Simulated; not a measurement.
**Input and output of a self-consistent single point for Si₃N₄ (P6_3/m, 14 atoms in the cell) (unnamed code)**

Method: HSE06, PAW files made with PBE (plane waves; the unnamed code).

The input file:

Unnamed-code input:
```yaml
# Si3N4
crystal:
  lattice:
    - [7.786289, 0.000000, 0.000000]
    - [-3.893144, 6.743124, 0.000000]
    - [0.000000, 0.000000, 2.974634]
  atoms:
    - { symbol: Si, position: [0.231080, 0.824950, 0.750000] }
    - { symbol: Si, position: [0.768920, 0.175050, 0.250000] }
    - { symbol: Si, position: [0.406130, 0.231080, 0.250000] }
    - { symbol: Si, position: [0.593870, 0.768920, 0.750000] }
    - { symbol: Si, position: [0.175050, 0.406130, 0.750000] }
    - { symbol: Si, position: [0.824950, 0.593870, 0.250000] }
    - { symbol: N, position: [0.333333, 0.666667, 0.750000] }
    - { symbol: N, position: [0.666667, 0.333333, 0.250000] }
    - { symbol: N, position: [0.969190, 0.669850, 0.750000] }
    - { symbol: N, position: [0.030810, 0.330150, 0.250000] }
    - { symbol: N, position: [0.299340, 0.969190, 0.250000] }
    - { symbol: N, position: [0.700660, 0.030810, 0.750000] }
    - { symbol: N, position: [0.330150, 0.299340, 0.750000] }
    - { symbol: N, position: [0.669850, 0.700660, 0.250000] }
basis:
  ecutwfc: 420.0 eV
kpoints:
  mp_grid: { grid: [2, 2, 5] }
hamiltonian:
  xc: hse06
  pseudopotentials: { paw: { folder: ./paw }, kind: paw }
scf:
  occupations: { method: fixed }
output:
  forces: true
  eigenvalues: true
  stress: true
```

Output (repeated stretches shortened):

```
WARN the atoms were moved onto the symmetric positions of the space group found under crystal.symmetry.tolerance 1.0e-5 (fractional …
WARN output.stress: scf.convergence.dr2_threshold = 1e-7 eV (the SCF's general default) is looser than the 1.4e-9 eV advised for a printed stress (1e-10 eV for …
WARN output.stress: scf.exx.energy_threshold = 1e-6 eV is looser than the 1.4e-7 eV advised for a stress under a hybrid functional (1e-8 eV for each atom of …
WARN dft: RAYON_NUM_THREADS=1 ignored (pool sized by the plan → 1); use --threads N
Pseudopotentials: kind: paw
Pseudopotential: Si, paw, valence charge 4
Pseudopotential: N, paw, valence charge 5
davidson cushion auto → on  (no smearing: the cushion is to keep the highest requested band from converging to the state above it …
Crystal: 14 atoms, lattice volume = 156.180 Å³
Basis set: ecut = 420 eV, 3003 PW (Γ), exchange–correlation on 108×108×40 points (8 copies of the dense FFT grid, shifted against one another)
Bands: 46, of which v1, the nominal top of the filled ones, is band 32 counted from 1 (31 counted from 0)
Symmetry: 12 space group operations
Space group: P63/m (ITA 176), of the structure as read, at distance tolerance 5.4e-5 Å
k-points: 6 of 20
PAW frozen core: Si, regenerated for the run's functional, and the local potential with it
PAW frozen core: N, regenerated for the run's functional, and the local potential with it
Initial density: superposition of atomic densities (chi_scale 0.1, normalization cell, long waves kept (reshape's long-wave potential 0.01 eV rms))
Initial wavefunctions: pseudopotential atomic-orbital guess
Eigensolver: davidson
Functional: x = pbe(κ = 0.804, μ = 0.2195149727645171), c = pbe(β = 0.06672455060314922), warm-up for x = pbe(κ = 0.804, μ = 0.2195149727645171) + 0.25 (exact − pbe) at short range (hse, ω = 0.20786987370883472 Å⁻¹), c = pbe(β = [...]
   [... inner SCF lines left out ...]
SCF 1 stopped early in 6 iterations: F = -6901.564074 eV  dr2 = 1.24e-4
Functional: x = pbe(κ = 0.804, μ = 0.2195149727645171) + 0.25 (exact − pbe) at short range (hse, ω = 0.20786987370883472 Å⁻¹), c = pbe(β = 0.06672455060314922); HSE06 as pw.x's `hse` composes it (authors' and Libxc's form: `xc: wpbeh`)
Exchange kernel: α = 0.2500, screened, ω = 0.2079 Å⁻¹, Wigner–Seitz truncation, v(0) = 1026.8990 eV·Å³, q-mesh 2×2×5, nearest image of the exchange supercell L = 14.87 Å, pair-density grid 40×40×18, without the augmentation charges, whose exchange [...]
SCF 2 stopped early in 6 iterations: F = -6904.496831 eV  dr2 = 1.80e-6
hybrid outer 1: dexx = +2.527e-2 eV, tail = 3.01e-5 eV
Exchange kernel: α = 0.2500, screened, ω = 0.2079 Å⁻¹, Wigner–Seitz truncation, v(0) = 1026.8990 eV·Å³, q-mesh 2×2×5, nearest image of the exchange supercell L = 14.87 Å, pair-density grid 40×40×18, without the augmentation charges, whose exchange [...]
SCF 3 converged in 4 iterations: F = -6904.496620 eV  dr2 = 9.39e-10
hybrid outer 2: dexx = +3.374e-7 eV, tail = 7.39e-9 eV, Δε = 1.57e-3 eV (about 2.66e-5 eV left of the loop's levels), ΔF = 1.09e-3 eV/Å (tail 1.62e-4)
hybrid SCF converged: 2 outer / 10 inner (+6 warm-up), last move |dexx| = 3.37e-7 eV, tail = 7.39e-9 eV
Stability not checked (fock_operator)
Free energy (F): -6904.496620 eV
Frozen-core exchange: fock
Harris-Foulkes:  -6904.496620 eV  (|F-HF|=3.25e-10)
Internal energy: -6904.496620 eV  (E = F + TS)
E sigma→0 (E₀):  -6904.496620 eV
Fermi energy:    6.543892 eV
--- Per-component energies (eV) ---
  E_band       = -69.587398
  E_kinetic    = 1312.566761
  E_local      = -2072.636540  (includes V_loc(G=0)·N_el)
  E_nonlocal   = 390.676313
  E_hartree    = 733.292836
  E_xc         = -663.955352
  E_vxc        = -721.775389  (∫ρ·V_xc dr)
  E_exx        = -147.122699  (= α·E_x^exact, valence–valence)
  E_paw        = -4107.545316  (= ΣΔE_a)
  E_vpaw       = -150.765824  (= ΣTr[D̂ρ^β])
  E_aug_tail   = 0.007320  (compensation charges beyond the density's cutoff)
  E_ewald      = -2349.248072
  E_core_change = -0.531871  (= ΣΔE_core)
  E_smearing   = -0.000000  (= −TS)
  E_closure    = -0.000001  (closes the sum)
  Σ components = -6904.496620   (vs F -6904.496620, Δ=9.09e-13)
--- Forces (eV/Å), atoms counted from 1 ---
  atom   1  Si    -0.01434533    -0.07386365    -0.00000000
  atom   2  Si     0.01434533     0.07386365     0.00000000
  atom   3  Si     0.05679513    -0.04935525    -0.00000000
  atom   4  Si    -0.05679513     0.04935525     0.00000000
  atom   5  Si     0.07114046     0.02450840    -0.00000000
  atom   6  Si    -0.07114046    -0.02450840     0.00000000
  atom   7  N     -0.00000000     0.00000000     0.00000000
  atom   8  N      0.00000000    -0.00000000    -0.00000000
  atom   9  N     -0.13026406    -0.03327030    -0.00000000
  atom  10  N      0.13026406     0.03327030     0.00000000
  atom  11  N     -0.03631910    -0.12944714    -0.00000000
  atom  12  N      0.03631910     0.12944714     0.00000000
  atom  13  N      0.09394496    -0.09617683     0.00000000
  atom  14  N     -0.09394496     0.09617683    -0.00000000
  max |Σ_I F_I| component: 1.39e-17 eV/Å
--- Stress (GPa, compression-positive) ---
      -16.434004       0.000003       0.000000
       -0.000003     -16.434004      -0.000000
        0.000000      -0.000000     -17.709628
  P = ⅓ Tr σ = -16.8592 GPa (-168.592 kbar)
  The stress holds the Pulay correction. Without it, at fixed plane waves, as pw.x and ABINIT print it: P = -17.0476 GPa
--- Band table (eV; the first three rows and the last of 6) ---
  k-point 0: bands = ["-12.7187", "-11.2845", "-11.2845", "-10.6391", "-10.4891", "-10.4891", "-9.2953", "-9.0129", "-1.8793", "-1.8793", "-1.7819", "-1.0240", "-1.0240", "0.6424", "0.6424", "1.5357", "1.9007", "2.4185", "2.4185", "2.6168", [...]
  k-point 1: bands = ["-12.2469", "-10.8667", "-10.8667", "-10.3342", "-10.1449", "-10.1449", "-9.1371", "-8.9785", "-1.9450", "-1.9450", "-1.4728", "-1.1011", "-1.1011", "0.2796", "0.7269", "0.7269", "1.3077", "1.3109", "1.3109", "1.5429", [...]
  k-point 2: bands = ["-11.0148", "-9.9298", "-9.9090", "-9.9090", "-9.5471", "-9.5471", "-9.1329", "-8.9630", "-2.9085", "-2.9085", "-2.5073", "-2.5073", "-1.3334", "-0.6058", "-0.5293", "0.5289", "0.9929", "0.9929", "1.0700", "1.0700", "1.6738", [...]
  k-point 5: bands = ["-10.7148", "-10.5211", "-9.9960", "-9.9230", "-9.4433", "-9.2925", "-9.0413", "-9.0111", "-2.9921", "-2.5666", "-2.3505", "-2.1430", "-1.4858", "-1.3177", "-0.7483", "0.0117", "0.4626", "1.2045", "1.2748", "1.3379", "1.7732", [...]
```

The run converged, with 16 iterations in all over 3 SCF loops.

The starting cell comes from a database of computed structures (which also holds hypothetical and non-ambient phases and stackings), without a prior relaxation at this level. Its lattice was rescaled by a random factor within 2.5 % of one. With a pressure of about -17 GPa the cell is away from its equilibrium volume at this level. The unnamed code's pressure includes its estimate of the finite-basis (Pulay) stress.
